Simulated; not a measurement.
Terminations of the (100) surface of bcc Fe, ferromagnetic, measured from the surface 'clean 1x1'. Atoms come from or go to: Al: fcc Al, Fe: bcc Fe, ferromagnetic, Ga: alpha gallium, Mg: hcp Mg, Mn: fcc-type Mn, layered antiferromagnet, Pt: fcc Pt, Re: hcp Re, Rh: fcc Rh, Si: silicon, Ti: hcp Ti, V: bcc V. ΔE is the energy of forming the row's surface from that one (negative: more stable at these reservoirs); the vacuum level's shift is aligned on the shared bottom. No zero-point or thermal terms. These are constructed structures in small cells; real faces may alloy, dewet or reconstruct in larger ones, and not all known structures of the face are among them. Slabs of about 7 Å with all that they carry, Fermi-Dirac smearing of 0.1 eV. Bottom of the slabs: a bare face, its two planes held. Relaxed from the named starts with such symmetry as they have, on meshes of like density; energies extrapolated to zero smearing; no spin-orbit coupling, no U. Spin-polarised runs, if any, are marked in brackets, and their order is one that fits the cell; the others ran without spin. Where a second, spin-polarised start was run, the lower counts. A dash marks a value that is undefined for that row (no clear gap, or no work function of a gapped slab) or was not read reliably on its mesh.

Level of theory: PBE (plane waves to 420 eV, PAW).

| surface | atoms added per 1x1 | ΔE per 1x1 (eV) | shift of the vacuum level (eV) | work function (eV) |
|---|---|---|---|---|
| clean 1x1 [spin, 15.5 μB a cell] | none | 0.00 | 0.00 | 3.93 |
| a pseudomorphic layer of Mn in the host's stacking (Mn moment parallel to those of Fe) [spin, 17.3 μB a cell] | +1 Mn | -0.02 | -0.12 | 3.79 |
| a layer of Al in place of the second plane [spin, 11.3 μB a cell] | +1 Al, -1 Fe | (withheld) | 0.48 | 4.40 |
| a pseudomorphic layer of Ti in the host's stacking [spin, 13.1 μB a cell] | +1 Ti | -0.59 | 0.17 | 4.08 |
| a layer of Pt in place of the second plane [spin, 14.3 μB a cell] | -1 Fe, +1 Pt | -0.32 | 0.39 | 4.31 |
| one row in 4 of the top plane missing [spin, 59.0 μB a cell] | -0.25 Fe | 0.06 | 0.05 | 3.97 |
| a layer of Rh in place of the second plane [spin, 14.7 μB a cell] | -1 Fe, +1 Rh | (withheld) | 0.02 | 3.95 |
| a layer of Re in place of the second plane [spin, 12.0 μB a cell] | -1 Fe, +1 Re | (withheld) | 0.11 | 4.06 |
| a pseudomorphic layer of Mg in the host's stacking [spin, 13.8 μB a cell] | +1 Mg | -0.50 | -0.45 | 3.48 |
| a pseudomorphic layer of Ga in the host's stacking [spin, 14.2 μB a cell] | +1 Ga | (withheld) | 0.00 | 3.92 |
| a layer of Si in place of the second plane [spin, 11.6 μB a cell] | -1 Fe, +1 Si | -0.78 | 0.57 | 4.46 |
| a layer of V in place of the second plane [spin, 10.6 μB a cell] | -1 Fe, +1 V | -0.27 | 0.36 | 4.25 |

Task: Fill in the missing entries.

Result: 
- a layer of Al in place of the second plane [spin, 11.3 μB a cell], ΔE per 1x1 (eV): -0.52
- a layer of Rh in place of the second plane [spin, 14.7 μB a cell], ΔE per 1x1 (eV): -0.07
- a layer of Re in place of the second plane [spin, 12.0 μB a cell], ΔE per 1x1 (eV): 0.22
- a pseudomorphic layer of Ga in the host's stacking [spin, 14.2 μB a cell], ΔE per 1x1 (eV): -0.98
